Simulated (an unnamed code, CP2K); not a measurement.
A CP2K input for a self-consistent single point of CaPdF6 (R-3, 8 atoms in the cell) (DFT PBEsol, GPW, DZVP-MOLOPT-SR-GTH basis, GTH-PBE potentials (GTH_POTENTIALS)):

```
&GLOBAL
  PROJECT calc
  RUN_TYPE ENERGY_FORCE
  PRINT_LEVEL MEDIUM
&END GLOBAL
&FORCE_EVAL
  METHOD Quickstep
  STRESS_TENSOR ANALYTICAL
  &DFT
    BASIS_SET_FILE_NAME BASIS_MOLOPT
    POTENTIAL_FILE_NAME GTH_POTENTIALS
    &QS
      METHOD GPW
      EPS_DEFAULT 1E-10
    &END QS
    &MGRID
      CUTOFF 550
      REL_CUTOFF 40
      NGRIDS 5
    &END MGRID
    &SCF
      SCF_GUESS ATOMIC
      EPS_SCF 1E-7
      MAX_SCF 100
      ADDED_MOS 12
      &DIAGONALIZATION
        ALGORITHM STANDARD
      &END DIAGONALIZATION
      &MIXING
        METHOD BROYDEN_MIXING
        ALPHA 0.4
        NBUFFER 8
        BETA 1.5
      &END MIXING
      &SMEAR ON
        METHOD FERMI_DIRAC
        ELECTRONIC_TEMPERATURE [K] 580.23
      &END SMEAR
    &END SCF
    &KPOINTS
      SCHEME MONKHORST-PACK 4 4 4
      GAMMA_CENTERED T
    &END KPOINTS
    &XC
      &XC_FUNCTIONAL
        &PBE
          PARAMETRIZATION PBESOL
        &END PBE
      &END XC_FUNCTIONAL
    &END XC
    &PRINT
      &MO
        EIGENVALUES T
        OCCUPATION_NUMBERS T
        NDIGITS 8
        FILENAME mo
        &EACH
          QS_SCF 0
        &END EACH
        ADD_LAST NUMERIC
      &END MO
      &MULLIKEN ON
      &END MULLIKEN
    &END PRINT
  &END DFT
  &SUBSYS
    &CELL
      ABC 5.60741900 5.60741902 5.60741917
      ALPHA_BETA_GAMMA 53.39028260 53.39028569 53.39028451
      PERIODIC XYZ
    &END CELL
    &COORD
      Ca       6.14775550     3.09134600     2.08764100
      Pd       0.00000000     0.00000000     0.00000000
      F        4.98354459     1.60172132     3.26398495
      F        7.31196641     4.58097068     0.91129705
      F        5.88266952     1.83794677     0.26641222
      F        6.41284148     4.34474523     3.90886978
      F        4.25771935     4.16527184     1.60535418
      F        8.03779165     2.01742016     2.56992782
    &END COORD
    &KIND Ca
      BASIS_SET DZVP-MOLOPT-SR-GTH
      POTENTIAL GTH-PBE-q10
    &END KIND
    &KIND Pd
      BASIS_SET DZVP-MOLOPT-SR-GTH
      POTENTIAL GTH-PBE-q18
    &END KIND
    &KIND F
      BASIS_SET DZVP-MOLOPT-SR-GTH
      POTENTIAL GTH-PBE-q7
    &END KIND
  &END SUBSYS
  &PRINT
    &FORCES ON
    &END FORCES
    &STRESS_TENSOR ON
    &END STRESS_TENSOR
  &END PRINT
&END FORCE_EVAL
```

Q: Translate this input to the unnamed code.

A: This is the input that was run; spellings and numerical settings could be chosen otherwise.

Unnamed-code input:
```yaml
# CaPdF6
crystal:
  lattice:
    - [2.519095, 1.454400, 4.793957]
    - [-2.519095, 1.454400, 4.793957]
    - [0.000000, -2.908801, 4.793957]
  atoms:
    - { symbol: Ca, position: [0.500000, 0.500000, 0.500000] }
    - { symbol: Pd, position: [0.000000, 0.000000, 0.000000] }
    - { symbol: F, position: [0.384490, 0.063807, 0.781740] }
    - { symbol: F, position: [0.615510, 0.936193, 0.218260] }
    - { symbol: F, position: [0.781740, 0.384490, 0.063807] }
    - { symbol: F, position: [0.218260, 0.615510, 0.936193] }
    - { symbol: F, position: [0.063807, 0.781740, 0.384490] }
    - { symbol: F, position: [0.936193, 0.218260, 0.615510] }
kpoints:
  mp_grid: { grid: [4, 4, 4] }
hamiltonian:
  xc: pbesol
  pseudopotentials: { paw: { folder: ./paw }, kind: paw }
scf:
  occupations: { method: fermi_dirac, width: 0.05 }
output:
  forces: true
  eigenvalues: true
  stress: true
```

Basis, cutoffs, solver keys and any potentials are the target program's own. This input uses DFT, PBEsol, plane waves, PAW files made with PBE.

The starting cell comes from a database of computed structures (which also holds hypothetical and non-ambient phases and stackings), without a prior relaxation at this level. For this run, on top of that: lattice scaled by 0.98.
